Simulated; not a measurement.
Start of a relaxation of (BaTiO3)1/(CaTiO3)1 cubic perovskite (001) superlattice on BaTiO3 (BaTiO3 and CaTiO3 held in this type, which need not be the stable form; untilted and non-polar, as the cell's symmetry holds it, where a distortion can lie lower):

```yaml
crystal:
  lattice:
    - [4.01929, 0.00000, 0.00000]
    - [0.00000, 4.01929, 0.00000]
    - [0.00000, 0.00000, 7.78489]
  atoms:
    - { symbol: Ba, position: [0.00000, 0.00000, 0.00000] }
    - { symbol: O, position: [0.50000, 0.50000, 0.00000] }
    - { symbol: Ti, position: [0.50000, 0.50000, 0.25815] }
    - { symbol: O, position: [0.50000, 0.00000, 0.25815] }
    - { symbol: O, position: [0.00000, 0.50000, 0.25815] }
    - { symbol: Ca, position: [0.00000, 0.00000, 0.50000] }
    - { symbol: O, position: [0.50000, 0.50000, 0.50000] }
    - { symbol: Ti, position: [0.50000, 0.50000, 0.74185] }
    - { symbol: O, position: [0.50000, 0.00000, 0.74185] }
    - { symbol: O, position: [0.00000, 0.50000, 0.74185] }
```

All values below come from PBE (plane waves to 420 eV, PAW). Spin–orbit coupling is left out; the runs are not spin-polarised. Its k-point mesh 6×6×3, Fermi–Dirac width 0.01 eV.

Held fixed: cell quantities a, b, angles; free forces relaxed under 0.02 eV/Å.

Q: What does it relax into, and how much energy is released?

A: The energy falls by 0.039 eV, and the end has space group P4/mmm, which the start had and the run cannot lower.

```yaml
crystal:
  lattice:
    - [4.01929, 0.00000, 0.00000]
    - [0.00000, 4.01929, 0.00000]
    - [0.00000, 0.00000, 7.81060]
  atoms:
    - { symbol: Ba, position: [0.00000, 0.00000, 0.00000] }
    - { symbol: O, position: [0.50000, 0.50000, 0.00000] }
    - { symbol: Ti, position: [0.50000, 0.50000, 0.25760] }
    - { symbol: O, position: [0.50000, 0.00000, 0.26335] }
    - { symbol: O, position: [0.00000, 0.50000, 0.26335] }
    - { symbol: Ca, position: [0.00000, 0.00000, 0.50000] }
    - { symbol: O, position: [0.50000, 0.50000, 0.50000] }
    - { symbol: Ti, position: [0.50000, 0.50000, 0.74240] }
    - { symbol: O, position: [0.50000, 0.00000, 0.73665] }
    - { symbol: O, position: [0.00000, 0.50000, 0.73665] }
```
